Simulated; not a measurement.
**KBr, response to strain**

Take KBr in the rock salt structure (space group Fm-3m, No. 225; a = 6.5491 Å) as the base.

Strains are applied to the cell and any free atomic positions relax.

All numbers come from plane-wave PAW DFT at the PBEsol level (unnamed code 420 eV), no spin-orbit coupling.

```tsv
isotropic strain (%)	pressure (GPa)
-3	1.8
-2	1.1
-1	0.5
-0.5	?
0	0.0
0.5	-0.2
1.5	-0.6
2	-0.8
3	-1.1
```

Fit P = P₀ − Bδ + Cδ² with δ = (1 + ε)³ − 1 to the rows shown and predict the withheld row.

Least squares on the printed values gives P₀ = 0.0 GPa, B = 16.1 GPa, C = 47.0 GPa (largest residual 0.0 GPa); this predicts 0.3 GPa, and the run gives 0.3 GPa, in agreement.

Whether these cells are dynamically stable was not tested.
